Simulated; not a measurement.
## Element substitutions in HgTe

Consider HgTe in the zinc blende structure (space group F-43m, No. 216; a = 6.651 Å).

Each row replaces one element on all its sites; cell and atoms are relaxed.

Computed with PBE, PAW, 420 eV (no spin-orbit coupling).

```csv
variant,lattice parameter a,band gap
base,6.651 Å,zero
Hg → Cd,6.618 Å,0.59 eV
Hg → Tl,7.200 Å,zero
Hg → Si,6.558 Å,zero
```

Spin-orbit coupling, missing from the scalar runs, can matter with Hg and Te. Whether these cells are dynamically stable was not tested. As relaxed here, TlTe and SiTe are hypothetical phases, not in the database extracts checked. The final runs are not spin-polarised. An odd electron count without spin: TlTe. A zero or small gap of HgTe can be the functional's error rather than a property of the material.
